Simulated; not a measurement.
Here is the system:

Host crystal: rock-salt TiN, a metal or without a clear band gap (PBE).

End structure of Zr on the 1x1 (111) surface of rock-salt TiN (cut with top plane N), one in a 2x1 cell, started at the site 'hollow Ti':

```yaml
crystal:
  lattice:
    - [6.00603, 0.00000, 0.00000]
    - [-1.50151, 2.60069, 0.00000]
    - [0.00000, 0.00000, 26.50000]
  atoms:
    - { symbol: N, position: [0.33333, 0.33333, 0.37010] }
    - { symbol: N, position: [0.83333, 0.33333, 0.37010] }
    - { symbol: Ti, position: [0.16667, 0.66667, 0.39923] }
    - { symbol: Ti, position: [0.66667, 0.66667, 0.39923] }
    - { symbol: N, position: [0.00000, 0.00000, 0.45713] }
    - { symbol: N, position: [0.50000, 0.00000, 0.45713] }
    - { symbol: Ti, position: [0.33806, 0.33811, 0.50059] }
    - { symbol: Ti, position: [0.83664, 0.33668, 0.49908] }
    - { symbol: N, position: [0.16836, 0.66840, 0.54642] }
    - { symbol: N, position: [0.66435, 0.66436, 0.54658] }
    - { symbol: Ti, position: [0.99021, 0.99021, 0.59030] }
    - { symbol: Ti, position: [0.50275, 0.00274, 0.59615] }
    - { symbol: N, position: [0.32886, 0.32888, 0.64004] }
    - { symbol: N, position: [0.83728, 0.33728, 0.63683] }
    - { symbol: Zr, position: [0.13870, 0.63871, 0.68276] }
```

Slab: 15 atoms, 6.9 Å thick at the start under the adsorbate (thin: gaps and levels are the slab's own); k 5x10x1, smearing 0.1 eV, dipole-corrected; 6 atoms held, the rest relaxed; symmetry of the start imposed; spin-polarised, no spin-orbit, no U, no dispersion correction. At the end it is bonded to 3 N + 3 Ti. In PBE it is, or lies within 0.03 eV of, the lowest of the starts that converged.

A negative adsorption energy means that the adsorbate is more stable on the surface than in its reference.

**Question.** What work function of the top face does the program with PBE give?

**Answer.** 3.59 eV

**Question.** Give the change of the step from the bottom to the top vacuum level, against the clean slab at the level PBE.

**Answer.** -3.19 eV

**Question.** What is the computed adsorption energy against an atom of hcp Zr (PBE)?

**Answer.** -1.84 eV
